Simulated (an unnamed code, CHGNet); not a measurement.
## Segregation of B: Si (diamond structure), Σ13 (510) [001] symmetric tilt

One B atom replaces one Si atom in a bicrystal of 80 atoms (one solute to 76 Å² of one boundary, a high coverage); atoms relaxed, cell held. Energies count from the site farthest from both boundaries, which lies only 5.4 Å away; negative means that the solute is drawn to the site. The cell is neutral, and spin is allowed where the electrons are odd. 

Levels: PBE (unnamed code, plane waves, PAW) and the machine-learned potential CHGNet 0.3.0. Spin-orbit coupling is left out.

```json
[
 {"distance (Å)": "0.06", "PBE (eV)": "0.78", "CHGNet (eV)": "0.38"},
 {"distance (Å)": "0.79", "PBE (eV)": "1.05", "CHGNet (eV)": "0.66"},
 {"distance (Å)": "1.05", "PBE (eV)": "0.45", "CHGNet (eV)": "0.11"},
 {"distance (Å)": "2.15", "PBE (eV)": "0.56", "CHGNet (eV)": "0.33"},
 {"distance (Å)": "5.43", "PBE (eV)": "0.00", "CHGNet (eV)": "0.00"}
]
```
